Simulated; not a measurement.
Consider this model of amorphous tellurium (Te64). The frame is taken from the quench, at a set temperature of 300 K (mean kinetic temperature of the stretch 298 K), run with the CHGNet potential and a short-range wall. The volume is set by the preparation, not predicted. It is a model cell: composition and starting density were chosen by hand, and all elements were melted together. Levels lie close to the Fermi energy in this frame, and no moments were tried. The stretch lasted under a few ps.

```
Te
1.0
   13.42700     0.00000     0.00000
    0.00000    13.42700     0.00000
    0.00000     0.00000    13.42700
Te
64
Direct
  0.02124   0.42536   0.64624
  0.66310   0.17965   0.54296
  0.00905   0.29337   0.85416
  0.67655   0.45855   0.06862
  0.85679   0.71008   0.84982
  0.92132   0.80865   0.23152
  0.51109   0.43479   0.50489
  0.42527   0.19004   0.59984
  0.42079   0.60340   0.05815
  0.58974   0.82581   0.66802
  0.79638   0.81171   0.51174
  0.47580   0.39371   0.21989
  0.50121   0.78882   0.09353
  0.75030   0.27627   0.12949
  0.09897   0.62292   0.32622
  0.97834   0.57172   0.97205
  0.96723   0.94795   0.54287
  0.29743   0.61333   0.88521
  0.95744   0.37037   0.17361
  0.39239   0.05832   0.08969
  0.49984   0.82093   0.88884
  0.05598   0.57429   0.78780
  0.33145   0.98725   0.88783
  0.59927   0.53334   0.75427
  0.39801   0.28083   0.05689
  0.63062   0.05851   0.93011
  0.67003   0.55713   0.46400
  0.76862   0.58286   0.21993
  0.92212   0.12145   0.75203
  0.11947   0.81550   0.00399
  0.52711   0.04811   0.24817
  0.77979   0.49375   0.65133
  0.81582   0.74213   0.04104
  0.65550   0.03621   0.70278
  0.53770   0.21734   0.36832
  0.30529   0.05293   0.51052
  0.71274   0.89521   0.34463
  0.62987   0.25693   0.84834
  0.21834   0.23575   0.17661
  0.97438   0.63318   0.49468
  0.26035   0.54597   0.55239
  0.42068   0.33072   0.79102
  0.79874   0.41906   0.35159
  0.37753   0.88825   0.38712
  0.07319   0.82223   0.70559
  0.05174   0.00459   0.92397
  0.42648   0.61694   0.65393
  0.20635   0.99614   0.71654
  0.17239   0.64129   0.13805
  0.24726   0.41303   0.85680
  0.19236   0.35947   0.42745
  0.08907   0.95166   0.33800
  0.52355   0.74834   0.35014
  0.15911   0.74119   0.53144
  0.38366   0.84599   0.58849
  0.07582   0.13496   0.07148
  0.90393   0.15782   0.55046
  0.13492   0.25612   0.60096
  0.21438   0.86630   0.19885
  0.41433   0.56309   0.33414
  0.80539   0.37975   0.82289
  0.79457   0.07545   0.05363
  0.86838   0.01625   0.25556
  0.01977   0.26318   0.34490
```

All values below come from PBE-D3(BJ), scalar-relativistic without spin-orbit coupling, PAW (unnamed code default set, large-core Te) (plane waves to 420 eV). Sampling: one k-point at (1/4, 1/4, 1/4); Fermi-Dirac width 0.05 eV; no spin polarisation. One k-point is coarse where levels lie close to the Fermi energy, as here: forces can move by some tenths of an eV/Å on a denser mesh.

### Question
What static pressure (without the ions' kinetic part) does the frame have on this sampling and cutoff?

### Answer
0.19 GPa

### Question
Give the DFT forces beside those of the CHGNet potential, and the mean absolute difference of the components.

### Answer

| atom | Fx | Fy | Fz | Fx CHGNet | Fy CHGNet | Fz CHGNet |
|---|---|---|---|---|---|---|
| Te1 | -0.43 | 0.17 | -0.61 | -0.05 | -0.28 | -0.28 |
| Te2 | 0.22 | -0.21 | 0.25 | -0.10 | -0.13 | 0.08 |
| Te3 | -0.12 | -0.39 | -0.19 | -0.28 | -0.23 | -0.11 |
| Te4 | -0.03 | 0.68 | 0.05 | 0.10 | 0.20 | 0.17 |
| Te5 | -0.03 | -0.14 | -0.98 | 0.07 | -0.09 | -0.30 |
| Te6 | 0.65 | -0.14 | -0.26 | -0.05 | 0.18 | -0.11 |
| Te7 | -0.50 | -0.41 | -0.21 | -0.10 | -0.04 | -0.01 |
| Te8 | 0.37 | 0.77 | 0.19 | 0.16 | 0.15 | 0.17 |
| Te9 | 0.02 | -0.68 | 0.47 | -0.08 | -0.03 | -0.20 |
| Te10 | 0.55 | 0.35 | -0.07 | 0.00 | 0.30 | 0.15 |
| Te11 | -0.02 | -0.34 | 0.28 | 0.22 | 0.02 | 0.17 |
| Te12 | -0.02 | -0.04 | -0.18 | 0.00 | -0.03 | -0.02 |
| Te13 | 0.07 | 0.34 | 0.15 | 0.06 | 0.06 | -0.14 |
| Te14 | 0.22 | 0.14 | 0.19 | 0.12 | 0.04 | 0.01 |
| Te15 | -0.01 | -0.34 | -0.13 | -0.21 | -0.17 | 0.11 |
| Te16 | -0.36 | -0.08 | 0.78 | -0.42 | 0.06 | 0.64 |
| Te17 | -0.36 | 0.72 | 0.09 | -0.17 | 0.03 | -0.08 |
| Te18 | 0.00 | 0.54 | -0.18 | 0.18 | 0.05 | 0.19 |
| Te19 | -0.07 | -0.36 | 0.30 | -0.05 | -0.20 | 0.29 |
| Te20 | -0.54 | -0.49 | -0.36 | -0.07 | 0.02 | -0.17 |
| Te21 | -0.26 | 0.60 | -0.45 | -0.04 | 0.10 | -0.03 |
| Te22 | 1.12 | 0.41 | -0.75 | 0.28 | 0.32 | -0.41 |
| Te23 | 0.59 | -0.29 | 0.02 | 0.10 | -0.07 | -0.04 |
| Te24 | 0.42 | -0.31 | 0.51 | 0.01 | 0.02 | 0.03 |
| Te25 | -0.13 | -0.24 | 0.10 | -0.10 | -0.11 | 0.16 |
| Te26 | -0.31 | -0.31 | -0.47 | -0.06 | 0.01 | -0.15 |
| Te27 | 0.53 | 0.36 | -0.27 | 0.12 | -0.04 | -0.05 |
| Te28 | -0.12 | -0.06 | -0.41 | -0.11 | -0.24 | -0.12 |
| Te29 | -0.04 | 0.02 | 0.61 | 0.04 | 0.18 | 0.25 |
| Te30 | 0.01 | -0.08 | 0.22 | 0.14 | 0.04 | 0.18 |
| Te31 | 0.66 | -0.23 | 0.11 | 0.09 | 0.11 | -0.06 |
| Te32 | 0.03 | 0.14 | -0.59 | -0.25 | 0.12 | -0.05 |
| Te33 | -0.89 | 0.69 | 1.50 | -0.10 | 0.20 | 0.47 |
| Te34 | -0.11 | -0.67 | 0.33 | -0.08 | -0.21 | -0.16 |
| Te35 | -0.17 | 0.66 | -0.15 | 0.04 | -0.05 | 0.00 |
| Te36 | -1.03 | 0.51 | 0.10 | -0.19 | 0.23 | -0.04 |
| Te37 | -1.16 | 0.10 | 0.06 | -0.07 | 0.06 | -0.04 |
| Te38 | -0.38 | 0.20 | 0.14 | -0.10 | 0.01 | -0.02 |
| Te39 | 0.80 | 0.39 | 0.58 | 0.30 | 0.17 | 0.06 |
| Te40 | -0.83 | -0.20 | 1.02 | -0.06 | 0.09 | -0.10 |
| Te41 | -0.20 | -0.37 | 0.14 | -0.06 | -0.12 | 0.02 |
| Te42 | 0.50 | -0.45 | -0.24 | 0.20 | -0.18 | -0.16 |
| Te43 | 0.01 | 0.50 | 0.04 | 0.02 | 0.14 | -0.10 |
| Te44 | -0.15 | -0.14 | -1.11 | -0.08 | 0.19 | -0.45 |
| Te45 | -0.13 | -0.21 | 1.02 | 0.00 | 0.20 | 0.10 |
| Te46 | 0.20 | -0.95 | -0.67 | -0.15 | -0.66 | -0.50 |
| Te47 | 0.13 | 0.60 | 0.02 | 0.16 | -0.08 | 0.11 |
| Te48 | -0.15 | -0.04 | -0.10 | 0.07 | -0.05 | 0.28 |
| Te49 | 0.38 | -0.40 | -1.25 | 0.09 | 0.04 | -0.32 |
| Te50 | -0.62 | 0.12 | 0.16 | -0.06 | -0.01 | 0.13 |
| Te51 | 0.18 | 0.15 | 0.18 | -0.06 | -0.12 | -0.06 |
| Te52 | 0.05 | -0.15 | 0.16 | -0.15 | -0.01 | -0.09 |
| Te53 | 0.69 | -0.70 | -0.05 | 0.22 | -0.35 | -0.13 |
| Te54 | 0.18 | 0.12 | -0.48 | -0.08 | -0.11 | -0.06 |
| Te55 | -0.27 | -0.35 | 0.95 | 0.35 | -0.01 | 0.58 |
| Te56 | -0.97 | 0.68 | 0.54 | -0.02 | 0.46 | 0.46 |
| Te57 | -0.46 | 0.38 | -0.78 | -0.08 | -0.05 | -0.06 |
| Te58 | 0.92 | -0.35 | -0.19 | 0.15 | -0.04 | -0.03 |
| Te59 | 0.70 | 0.46 | -0.54 | -0.09 | 0.05 | -0.20 |
| Te60 | -0.35 | -0.08 | -0.01 | 0.01 | 0.01 | -0.02 |
| Te61 | 0.16 | 0.08 | 1.16 | 0.11 | -0.21 | 0.24 |
| Te62 | 0.31 | -0.59 | -0.12 | 0.08 | -0.04 | 0.11 |
| Te63 | 0.69 | 0.27 | 0.11 | 0.02 | -0.12 | -0.08 |
| Te64 | -0.20 | -0.31 | -0.67 | 0.03 | 0.24 | -0.22 |
(forces in eV/Å)
Mean absolute difference 0.312 eV/Å against an r.m.s. DFT component of 0.47 eV/Å.
